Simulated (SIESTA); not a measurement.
```
CELL_PARAMETERS angstrom
      1.50727    -2.17574     0.00000
      1.50727     2.17574     0.00000
      0.00000     0.00000     4.20942
ATOMIC_POSITIONS crystal
  V  0.50000 0.50000 0.50000
  Re 0.00000 0.00000 0.00000
```

Computed with LDA PW92, numerical atomic orbitals DZP, PseudoDojo LDA standard norm-conserving potentials (rewritten from UPF to PSML) run with SIESTA.

The set-up and first iterations of a SIESTA log for VRe (Cmmm, 2 atoms in the cell):

```
reinit: Reading from file input.fdf

reinit: System Name: VRe
reinit: System Label: siesta

coor:   Atomic-coordinates input format  =     Cartesian coordinates
coor:                                          (in Angstroms)

siesta: Atomic coordinates (Bohr) and species
siesta:      2.84833   0.00000   3.97732  1        1
siesta:      0.00000   0.00000   0.00000  2        2

siesta: System type = bulk

initatomlists: Number of atoms, orbitals, and projectors:      2    38    50

siesta: ******************** Simulation parameters ****************************
redata: Spin configuration                          = none
redata: Time-Reversal Symmetry                      = T
redata: Number of Atomic Species                    =        2
redata: Mesh Cutoff                                 =   200.0000 Ry
redata: Net charge of the system                    =     0.0000 |e|
redata: Min. number of SCF Iter                     =        0
   [... lines left out ...]
diag: Use parallel 2D distribution                  =   F
diag: Parallel block-size                           = 39
diag: Parallel distribution                         =     1 x     1
diag: Used triangular part                          = Lower
diag: Absolute tolerance                            =  0.100E-15
diag: Orthogonalization factor                      =  0.100E-05
diag: Memory factor                                 =  1.0000

superc: Internal auxiliary supercell:     7 x     7 x     5  =     245
superc: Number of atoms, orbitals, and projectors:    490   9310  12250

                        Begin FIRE opt. move =      0

superc: Internal auxiliary supercell:     7 x     7 x     5  =     245
superc: Number of atoms, orbitals, and projectors:    490   9310  12250

outcell: Unit cell vectors (Ang):
        1.507271   -2.175737    0.000000
        1.507271    2.175737    0.000000
        0.000000    0.000000    4.209417

outcell: Cell vector modules (Ang)   :    2.646828    2.646828    4.209417
outcell: Cell angles (23,13,12) (deg):     90.0000     90.0000    110.5744
outcell: Cell volume (Ang**3)        :     27.6089
new_DM -- step:     1
Initializing Density Matrix...

Attempting to read DM from file... Failed...
DM filled with atomic data:

InitMesh: MESH = 24 x 24 x 36 = 20736
InitMesh: Mesh cutoff (required, used) =   200.000   202.145 Ry

stepf: Fermi-Dirac step function
        iscf     Eharris(eV)        E_KS(eV)     FreeEng(eV)     dDmax    Ef(eV) dHmax(eV)
   scf:    1    -4330.396812    -4360.814575    -4360.827604  1.146770 -3.234151 16.906227
   scf:    2    -4324.160683    -4358.391560    -4358.428280  0.807589 -3.449962 18.691757
   scf:    3    -4369.599721    -4369.526679    -4369.536119  0.669142 -3.800889  4.047919
   scf:    4    -4369.924163    -4369.981545    -4370.011088  0.169594 -4.439961  1.253628
   scf:    5    -4370.068214    -4370.064177    -4370.086602  0.033887 -4.400749  0.254379
```

The run relaxes atoms and cell by FIRE in at most 40 steps, to forces below 0.02 eV/Å and stresses within 0.05 GPa of the target.

Q: How does the run end?

A: The relaxation ended unconverged: it used up its 40 steps with a stress component of 0.073 GPa left, just above the limit of 0.05 GPa. The forces had vanished and each SCF cycle shown converged, so the last cell is close to relaxed but misses the set tolerance. The log goes on:

```
   [... 3 lines left out ...]
   scf:    9    -4370.066429    -4370.066572    -4370.088510  0.000953 -4.420659  0.005974
   scf:   10    -4370.066638    -4370.066605    -4370.088511  0.000162 -4.420479  0.000739
   scf:   11    -4370.066614    -4370.066610    -4370.088511  0.000042 -4.420482  0.000256
   scf:   12    -4370.066611    -4370.066611    -4370.088511  0.000009 -4.420458  0.000012
SCF Convergence by DM+H criterion
max |DM_out - DM_in|         :     0.0000089707
max |H_out - H_in|      (eV) :     0.0000119451
SCF cycle converged after 12 iterations

Using DM_out to compute the final energy and forces

siesta: E_KS(eV) =            -4370.0666

siesta: E_KS - E_eggbox =     -4370.0666

siesta: Atomic forces (eV/Ang):
     1    0.000000   -0.000000   -0.000000
     2    0.000000    0.000000    0.000000
   Tot    0.000000    0.000000   -0.000000
   Max    0.000000
   Res    0.000000    sqrt( Sum f_i^2 / 3N )
   Max    0.000000    constrained

Stress tensor Voigt[x,y,z,yz,xz,xy] (kbar):       85.83      129.47      104.37       -0.00       -0.00        0.00
(Free)E + p*V (eV/cell)    -4371.9247
Target enthalpy (eV/cell)    -4370.0885

siesta: Stress tensor (static) (eV/Ang**3):
         0.053571   -0.000000    0.000000
         0.000000    0.080811   -0.000000
        -0.000000   -0.000000    0.065140

   [... lines left out ...]
siesta: Pressure (static):       -106.55637485  kBar
siesta: Pressure (total):       -106.55637485  kBar
No target stress found, assuming hydrostatic MD.TargetPressure.
Target stress (kBar)
outcell: Cell volume (Ang**3)        :     26.7086
        iscf     Eharris(eV)        E_KS(eV)     FreeEng(eV)     dDmax    Ef(eV) dHmax(eV)
siesta: Pressure (static):         -0.31151938  kBar
siesta: Pressure (total):         -0.31151938  kBar
outcell: Cell volume (Ang**3)        :     26.7086
siesta: FreeEng =     -4370.122012
   [... lines left out ...]
               6px     5dxy    5dyz    5dz2    5dxz    5dx2-y2 5dxy    5dyz
               5dz2    5dxz    5dx2-y2
   2 15.010   1.834   0.920  -0.219   1.944   1.952   1.946   0.335   0.361
              0.282   1.290   1.108   1.281   1.463   1.082  -0.083  -0.120

             -0.089  -0.176  -0.103

mulliken: Qtot =       28.000

Mulliken Atomic Populations:
Atom #   charge [q] valence [e]  Species
     1     0.009817   12.990183  V
     2    -0.009817   15.009817  Re
 Total     0.000000
```

The starting cell comes from a database of computed structures (which also holds hypothetical and non-ambient phases and stackings), without a prior relaxation at this level. Its lattice was rescaled by up to half a per cent. Values carry the incompleteness of an atom-centred basis.

The run was DFT, LDA PW92, numerical atomic orbitals DZP, PseudoDojo LDA standard norm-conserving potentials (rewritten from UPF to PSML). Main settings of its input:

- XC.functional: LDA
- XC.authors: PW92
- potentials: PseudoDojo LDA standard
- PAO.BasisSize: DZP
- PAO.EnergyShift: 0.01 Ry
- MeshCutoff: 200 Ry
- kgrid.MonkhorstPack: 5 5 3
- OccupationFunction: FD
- ElectronicTemperature: 1160.45 K
- MaxSCFIterations: 150
- SCF.Mixer.Method: Pulay
- SCF.Mixer.Weight: 0.25
